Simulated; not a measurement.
**Computed paths: Ta vacancy in epsilon TaN, neutral cell**

Consider Ta vacancy in epsilon TaN, neutral cell. Level of theory: PBE, PAW (plane waves to 420 eV).

72-site cell at the relaxed PBE lattice, a 2×2×3 k-point mesh shifted by half a step along c, smearing 0.10 eV, spin-restricted, no finite-size correction. No zero-point or tunnelling terms. Spin-orbit coupling is left out. Forms of the defect that were not tried may lie lower.

Barriers: single points on a 4×4×4 k-point mesh shifted by half a step along c at the bands' geometries (they differ from the bands' own by up to 0.07 eV, and are uncertain by about as much).

```csv
Route,Start site over the lowest site run (eV),Hop (Å),Forward barrier (eV),Backward barrier (eV),Neighbours at the start,Neighbours at the saddle,Saddle order,"Forward, on the band's own sampling (eV)"
a nearby Ta atom hops onto the vacant site,0.00,2.78,4.13,4.13,"3 N at 2.13, 3 N at 2.22 Å",3 N at 1.91 Å,"not checked, on a symmetry element",4.13
a nearby Ta atom hops onto the vacant site,0.69,3.31,4.56,5.25,"N at 2.14, 3 N at 2.17, N at 2.19, N at 2.20 Å","N at 1.89, N at 2.11, N at 2.21, N at 2.28 Å",not checked,4.63
```

The host has two kinds of Ta site, with 3 and with 6 N neighbours, and the vacancy is lower in energy on the 6-N site. In the first row it moves between two 6-N sites, in the second from a 3-N site to a 6-N site. The neighbours listed are those of the hopping atom. Paths come from CI-NEB runs.  A band can be held on a symmetry element, so unchecked saddle points there may be too high. A further band (the vacancy moves between two 3-N sites, 3.04 Å) gave 2.06 eV forward on its own sampling, 2.70 eV above the lowest site run, but a shoulder points to a second hump between its images, so it is not taken as a result.
